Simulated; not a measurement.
Consider Cd in the hcp (Mg type) structure (space group P6_3/mmc, No. 194; a = 3.029 Å, c = 5.759 Å; relaxed with 0.1 eV smearing). Axes: x lies along a and z along c of the hexagonal cell.

Calculations: PBE, scalar-relativistic without spin-orbit coupling.

Before the change:

The band gap comes out as zero.

One thing is altered: a pure shear with ε_xz = ε_zx = 0.0143; the atoms relax in the strained cell.

Problem. Predict the new stress, energy relative to the base and band gap.

Solution. The stress (xx, yy, zz, yz, xz, xy; compression positive) amounts to (0.1, 0.0, 0.0, 0.0, -0.3, 0.0) GPa; the energy increases by 0.6 meV/atom; the band gap stays zero.

Stability against distortions was not tested.
